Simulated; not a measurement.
# Hypothetical fluorite ZrSe2 under a change: pressure 15 GPa

The reference is ZrSe2 in the fluorite structure (space group Fm-3m, No. 225; a = 6.508 Å; a hypothetical phase, not in the database extracts checked).

One thing is altered: a hydrostatic pressure of 15 GPa.

Computed with PBEsol (PAW, scalar-relativistic without spin-orbit coupling), earlier PAW set. Settings: 12×12×12 k-points, 0.05 eV Fermi–Dirac smearing.

```tsv
quantity	base	changed	shift
volume per atom	22.97 Å³	20.24 Å³	-2.73 Å³
band gap	zero	zero	–
```

Final structure:

```
ZrSe2
1.0
    0.00000     3.11952     3.11952
    3.11952     0.00000     3.11952
    3.11952     3.11952     0.00000
Zr Se
1 2
Direct
  0.00000   0.00000   0.00000
  0.25000   0.25000   0.25000
  0.75000   0.75000   0.75000
```

Load acts through the strain it causes; cell and atoms are relaxed under it. Stability against distortions was not tested. Competing high-pressure phases were not computed. All final runs are without spin polarisation.
